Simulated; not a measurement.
This concerns the energy change on adding H to slab B from H2 (gas). Reaction: cell B + 1/2 H2 (gas) → cell A. A negative value means that the right-hand side lies lower.

Cell A: a slab of TiC (rock salt, Fm-3m) cut along (100), 11 atoms, square cell of 3.06 Å (9.4 Å²), symmetry P4mm, 9.9 Å thick under 16 Å of vacuum, in-plane vectors held at the crystal's; planes from bottom to top: TiC × 5 | H, its two faces unlike (dipole correction applied); added, foreign or displaced atoms, above the top plane: H bound to 1 C at 1.13 Å; against B it holds H more, on a cell with two atoms a plane; spin state with PBE: no moments, k-point mesh 10×10×1.
```xyz
11
Lattice="3.0638 0.0000 0.0000 0.0000 3.0638 0.0000 0.0000 0.0000 25.7366" Properties=species:S:1:pos:R:3 pbc="T T T"
Ti     0.0000     0.0000     8.0764
C      1.5319     1.5319     7.9442
C      0.0000     0.0000    10.1485
Ti     1.5319     1.5319    10.1820
Ti     0.0000     0.0000    12.3059
C      1.5319     1.5319    12.3213
C      0.0000     0.0000    14.5155
Ti     1.5319     1.5319    14.4273
Ti     0.0000     0.0000    16.4952
C      1.5319     1.5319    16.7608
H      1.5319     1.5319    17.8888
```

Cell B: a slab of TiC (rock salt, Fm-3m) cut along (100), 10 atoms, square cell of 3.06 Å (9.4 Å²), symmetry P4/mmm, 8.7 Å thick under 16 Å of vacuum, in-plane vectors held at the crystal's; planes from bottom to top: TiC × 5; all atoms within 0.5 Å of the crystal's sites, so no reconstruction; spin state with PBE: run without spin, k-point mesh 10×10×1.
```
CELL_PARAMETERS angstrom
      3.06385     0.00000     0.00000
      0.00000     3.06385     0.00000
      0.00000     0.00000    24.66587
ATOMIC_POSITIONS crystal
  Ti 0.00000 0.00000 0.32744
  C  0.50000 0.50000 0.32280
  C  0.00000 0.00000 0.41179
  Ti 0.50000 0.50000 0.41293
  Ti 0.00000 0.00000 0.50000
  C  0.50000 0.50000 0.50000
  C  0.00000 0.00000 0.58821
  Ti 0.50000 0.50000 0.58707
  Ti 0.00000 0.00000 0.67256
  C  0.50000 0.50000 0.67720
```

Reference: an isolated H2 molecule (singlet) in a box of 11 × 11 × 13 Å.

All numbers come from an electronic-structure code, plane waves with PAW, the program's default PAW set, cutoff 420 eV. The structures are at rest with PBE, within the held lattices. Neutral cells; Fermi-Dirac smearing of at most 0.05 eV in the solids, energies taken to zero width. A dispersion term (D3(BJ), or D4 for r2SCAN) was computed beside these levels and is taken off wherever the name lacks it. Nuclei at rest; no vibrational terms. No structure search was made; lower ones may exist. Values are for these cell sizes. Cell A has symmetry P4mm and got no random move, so less symmetric positions, which may lie lower, weren't tried.

Q: Predict the value from PBE.

A: -0.15 eV, for cell B + 1/2 H2 (gas) → cell A.
